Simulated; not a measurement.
We look at the surface energy of the clean Si(100) slab in a 2×1 cell, with one buckled dimer on each face, the mean of its two faces. Reaction: 48 Si (diamond) → cell A.

Cell A: a slab of Si (diamond, Fd-3m) cut along (100), 48 atoms, rectangular cell of 3.87 × 7.74 Å (29.9 Å²), symmetry Pm within 0.02 Å, 31.4 Å thick under 16 Å of vacuum, in-plane vectors held at the crystal's; planes from bottom to top: Si × 2 | Si2 × 22 | Si × 2; the inner (lower) atom of the buckled dimer on each face: Si bound to 3 Si at 2.29–2.32 Å; Si bound to 3 Si at 2.30–2.32 Å; spin state with PBE: run without spin, k-point mesh 6×3×1.
```
CELL_PARAMETERS angstrom
      3.86787     0.00000     0.00000
      0.00000     7.73573     0.00000
      0.00000     0.00000    47.72229
ATOMIC_POSITIONS crystal
  Si 0.00000 0.06975 0.82846
  Si 0.00000 0.35131 0.81333
  Si 0.50000 0.01760 0.80049
  Si 0.50000 0.49330 0.79942
  Si 0.50000 0.24745 0.76805
  Si 0.50000 0.75753 0.77353
  Si 0.00000 0.25446 0.74034
  Si 0.00000 0.75320 0.74434
  Si 0.00000 0.50978 0.71379
  Si 0.00000 0.99820 0.71393
  Si 0.50000 0.50758 0.68534
  Si 0.50000 0.99908 0.68542
  Si 0.50000 0.75358 0.65622
  Si 0.50000 0.25317 0.65755
  Si 0.00000 0.75356 0.62789
  Si 0.00000 0.25326 0.62884
  Si 0.00000 0.00486 0.59979
  Si 0.00000 0.50201 0.59988
  Si 0.50000 0.00442 0.57126
  Si 0.50000 0.50241 0.57137
  Si 0.50000 0.25371 0.54263
  Si 0.50000 0.75313 0.54295
  Si 0.00000 0.25377 0.51415
  Si 0.00000 0.75304 0.51438
  Si 0.00000 0.50374 0.48562
  Si 0.00000 0.00307 0.48586
  Si 0.50000 0.50362 0.45705
  Si 0.50000 0.00321 0.45737
  Si 0.50000 0.75442 0.42866
  Si 0.50000 0.25241 0.42872
  Si 0.00000 0.75483 0.40015
  Si 0.00000 0.25202 0.40019
  Si 0.00000 0.00346 0.37117
  Si 0.00000 0.50335 0.37211
  Si 0.50000 0.00335 0.34246
  Si 0.50000 0.50344 0.34377
  Si 0.50000 0.25754 0.31463
  Si 0.50000 0.74917 0.31461
  Si 0.00000 0.25979 0.28619
  Si 0.00000 0.74828 0.28610
  Si 0.00000 0.50339 0.25566
  Si 0.00000 0.00438 0.25965
  Si 0.50000 0.50758 0.22647
  Si 0.50000 0.99722 0.23195
  Si 0.50000 0.76752 0.19947
  Si 0.50000 0.24317 0.20061
  Si 0.00000 0.81964 0.17150
  Si 0.00000 0.10119 0.18667
```

Reference: Si (diamond, Fd-3m), 4 atoms in the cell, the relaxed perfect crystal repeated, atoms not moved again, k-point mesh 6×3×8 on the run's own vectors.

All numbers come from an electronic-structure code, plane waves with PAW, the program's default PAW set, cutoff 420 eV, 500 eV for r2SCAN. The structures are at rest with PBE, within the held lattices; other levels are single points on them. HSE06 runs on coarser k-point meshes, mended by the PBE difference between the two meshes. Neutral cells; Fermi-Dirac smearing of at most 0.05 eV in the solids, energies taken to zero width. The lattices are those relaxed with PBE, so at other levels the solids can be strained, which adds to the spread. Larger cells are relaxed from a start prepared with the learned potential CHGNet, on a coarser mesh till forces fall under 0.03 eV/Å, which some starts already meet. A dispersion term (D3(BJ), or D4 for r2SCAN) was computed beside these levels and is taken off wherever the name lacks it. Static lattices, no vibrational contributions. No structure search was made; lower ones may exist. No correction for cell size. Cell A has symmetry Pm within 0.02 Å and got no random move, so less symmetric positions, which may lie lower, weren't tried.

Q: What value does r2SCAN give?

A: 1.47 J/m², for 48 Si (diamond) → cell A.

Q: List the value at the remaining levels and say how far they part.

A: 
| Method | value (J/m²) | less r2SCAN |
|---|---|---|
| PBE | 1.28 | -0.19 |
| HSE06 | 1.45 | -0.02 |

The levels shown span 0.19 J/m², from PBE (1.28) to r2SCAN (1.47).
